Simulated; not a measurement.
InP (Imm2), PBE with spin-orbit coupling, rigid bands: Condition of this run: biaxial stress in (110) of -2 GPa (compression positive) (the target of the relaxation). band gap 0.43 eV, N_c = 2.79e17 cm⁻³ and N_v = 9.00e18 cm⁻³ at 300 K, conductivity masses along y (a = (-0.03, 2.94, 3.00) Å; b = (2.94, -0.03, 3.00) Å; c = (2.90, 2.90, 0.00) Å) of 0.0530 mₑ (electrons) and 0.244 mₑ (holes). Take k_BT = 0.02585 eV.

Task: What thermal injection velocity √(2k_BT/πm) limits a ballistic channel along the direction named?

Result: 2.34e7 cm/s for electrons and 1.09e7 cm/s for holes, a ratio of √(m_h/m_e) = 2.15, for dilute carriers.

Task: Find the intrinsic carrier density and the intrinsic Fermi level.

Result: n_i = √(N_c N_v) exp(−E_g/2k_BT) = 1.58e18 × exp(−8.32) = 3.9e14 cm⁻³. The level lies (k_BT/2) ln(N_v/N_c) = 45 meV from mid-gap (positive towards the conduction band). Each 0.1 eV added to the gap lowers n_i by a factor of 6.9.

Rigid, parabolic bands with the computed gap; masses take one relaxation time for all states. Geometry: cell and atoms relaxed with PBEsol.
